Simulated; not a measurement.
## LiCl: response to strain

Base system: LiCl in the rock salt structure (space group Fm-3m, No. 225; a = 5.150 Å). Axes: x, y, z lie along the cube axes.

Strains are applied to the cell and any free atomic positions relax; under biaxial strain the out-of-plane vector relaxes too.

Level of theory: PBE, scalar-relativistic without spin-orbit coupling.

Notes on the quantities. energy relative to the base: free energy F.

```tsv
variant	electron mass	ratio −ε⊥/ε∥	energy relative to the base
base	0.47 mₑ (at Γ)	–	0 meV/atom
biaxial strain −3.00 %, plane normal [001], relaxed out of plane	0.44 mₑ out of plane, 0.48 mₑ in plane (at Γ)	0.94	+6.1 meV/atom
biaxial strain −2.50 %, plane normal [001], relaxed out of plane	0.45 mₑ out of plane, 0.48 mₑ in plane (at Γ)	___	___
biaxial strain −2.00 %, plane normal [001], relaxed out of plane	0.45 mₑ out of plane, 0.48 mₑ in plane (at Γ)	0.91	+2.6 meV/atom
biaxial strain −1.50 %, plane normal [001], relaxed out of plane	–	0.88	+1.4 meV/atom
biaxial strain −1.00 %, plane normal [001], relaxed out of plane	0.47 mₑ (at Γ)	0.87	+0.6 meV/atom
biaxial strain −0.50 %, plane normal [001], relaxed out of plane	0.47 mₑ (at Γ)	–	+0.1 meV/atom
biaxial strain +0.50 %, plane normal [001], relaxed out of plane	0.47 mₑ (at Γ)	–	+0.1 meV/atom
biaxial strain +1.00 %, plane normal [001], relaxed out of plane	0.47 mₑ (at Γ)	0.82	+0.6 meV/atom
biaxial strain +3.00 %, plane normal [001], relaxed out of plane	0.49 mₑ out of plane, 0.46 mₑ in plane (at Γ)	0.77	+4.6 meV/atom
```

Some entries are withheld; estimate them.


- biaxial strain −2.50 %, plane normal [001], relaxed out of plane, ratio −ε⊥/ε∥: 0.92
- biaxial strain −2.50 %, plane normal [001], relaxed out of plane, energy relative to the base: +4.1 meV/atom

The levels and masses belong to the bands next to the band gap. Effective masses come from finite differences of ±0.01 Å⁻¹. Stability against distortions was not tested.
